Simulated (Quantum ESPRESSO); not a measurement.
**One base run on NaAlO3 (Pm-3m, 5 atoms in the cell) and variants with one or more settings moved**

```yaml
crystal:
  lattice:
    - [3.75438, 0.00000, 0.00000]
    - [0.00000, 3.75438, 0.00000]
    - [0.00000, 0.00000, 3.75438]
  atoms:
    - { symbol: Na, position: [0.00000, 0.00000, 0.00000] }
    - { symbol: Al, position: [0.50000, 0.50000, 0.50000] }
    - { symbol: O, position: [0.50000, 0.50000, 0.00000] }
    - { symbol: O, position: [0.00000, 0.50000, 0.50000] }
    - { symbol: O, position: [0.50000, 0.00000, 0.50000] }
```

Base run A: LDA (PZ), GBRV 1.5 ultrasoft (LDA) pseudopotentials (Quantum ESPRESSO), self-consistent single point.

Its settings: ecutwfc = 40 Ry; ecutrho = 200 Ry; occupations = smearing; smearing = mp; degauss = 0.019992 Ry; potentials = {Na: na_lda_v1.5.uspp.F.UPF, Al: al_lda_v1.uspp.F.UPF, O: o_lda_v1.2.uspp.F.UPF}; K_POINTS = automatic 7 7 7 0 0 0; conv_thr = 1e-11 Ry; mixing_beta = 0.4.

The starting cell comes from a database of computed structures (which also holds hypothetical and non-ambient phases and stackings), without a prior relaxation at this level. In the base run, with a pressure of about -10 GPa the cell is away from its equilibrium volume at this level. This perovskite is a hypothetical compound: Na⁺ and Al³⁺ give fewer electrons than three O²⁻ would take, so the O 2p bands are left partly filled and the run gives no gap. All runs are without spin polarisation, so a magnetic state of these holes was not tried.

ΔF is the free energy per atom less that of run A. A dash stands where there is no value to compare (another energy zero or no entropy term, no result, no spin, no clean gap, or a mesh too coarse for one). Total energies depend on the potentials, the functional and any Hubbard or dispersion term, so they are compared only between runs that share all of them.

```json
[
 {"run": "A", "change": "base", "ΔF (meV/atom)": "0.00", "pressure (GPa)": "-9.54", "k-points": "20"},
 {"run": "B", "change": "ecutrho: 200 Ry → 160 Ry", "ΔF (meV/atom)": "0.01", "pressure (GPa)": "-9.54", "k-points": "20"},
 {"run": "C", "change": "nbnd: default → 19", "ΔF (meV/atom)": "0.00", "pressure (GPa)": "-9.54", "k-points": "20"},
 {"run": "D", "change": "lattice scaled by 1.015; ecutwfc: 40 Ry → 24 Ry; ecutrho: 200 Ry → 120 Ry", "ΔF (meV/atom)": "861.4", "pressure (GPa)": "-76.17", "k-points": "20"},
 {"run": "E", "change": "degauss: 0.019992 Ry → 0.02205 Ry; K_POINTS: automatic 7 7 7 0 0 0 → automatic 6 6 6 0 0 0", "ΔF (meV/atom)": "2.1", "pressure (GPa)": "-9.42", "k-points": "20"},
 {"run": "F", "change": "nosym: default → true", "ΔF (meV/atom)": "0.00", "pressure (GPa)": "-9.54", "k-points": "172"},
 {"run": "G", "change": "smearing: mp → gauss; degauss: 0.019992 Ry → 0.0147 Ry", "ΔF (meV/atom)": "-9.1", "pressure (GPa)": "-9.37", "k-points": "20"},
 {"run": "H", "change": "ecutwfc: 40 Ry → 55 Ry; ecutrho: 200 Ry → 440 Ry; pseudopotentials: {Na: na_lda_v1.5.uspp.F.UPF, Al: al_lda_v1.uspp.F.UPF, O: o_lda_v1.2.uspp.F.UPF} → {Na: na_pbe_v1.5.uspp.F.UPF, Al: Al.pbe-n-kjpaw_psl.1.0.0.UPF, O: O.pbe-n-kjpaw_psl.0.1.UPF}; input_dft: default → vdw-df-obk8 [optB88-vdW]", "ΔF (meV/atom)": "–", "pressure (GPa)": "-3.11", "k-points": "20"},
 {"run": "I", "change": "occupations: smearing → tetrahedra_opt; smearing: mp → default; degauss: 0.019992 Ry → default", "ΔF (meV/atom)": "4.7", "pressure (GPa)": "-9.36", "k-points": "20"},
 {"run": "J", "change": "conv_thr: 1e-11 Ry → 1e-09 Ry", "ΔF (meV/atom)": "0.00", "pressure (GPa)": "-9.55", "k-points": "20"}
]
```

Run D against A: The free energy goes up by 861 meV/atom and the pressure goes from -9.54 to -76.17 GPa. Most of both changes is an artefact of the 24 Ry cutoff, which is far too low for these potentials, and not the effect of the small stretch.

Run B against A: The free energy stays essentially unchanged (within 1 meV/atom) and the pressure stays at -9.54 GPa.
